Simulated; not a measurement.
Band offsets of ZnS less Si at a (110) junction, both in the zinc blende type on the lattice of Si, plain interfaces, from a 5/9 superlattice relaxed at PBE. Every level ran on that geometry; hybrids on coarser meshes.

Methods: PBE (plane waves to 420 eV, PAW); r2SCAN (plane waves to 500 eV, PAW); HSE06 (plane waves to 420 eV, PAW). Geometries and values that name no level are of the first. No spin–orbit coupling; PBE gaps are too small against experiment. Its k-point mesh 6×5×1, Fermi–Dirac width 0.01 eV. HSE06 ran on meshes of its own (5×4×5); its edges and gaps are taken over the mesh and over extra points off it, mostly where PBE has its edges.

```tsv
level	valence offset (eV)	conduction offset (eV)	alignment
PBE	-1.29	+0.07	type I
r2SCAN	-1.43	+0.29	type I
HSE06 edges, PBE line-up	___	___	___
```

Problem. What belongs in the gaps?

Solution. 
- HSE06 edges, PBE line-up, valence offset (eV): -1.68
- HSE06 edges, PBE line-up, conduction offset (eV): +0.33
- HSE06 edges, PBE line-up, alignment: type I

Against the last row, PBE's valence offset differs by +0.39 eV and its conduction offset by -0.26 eV (PBE less that row).
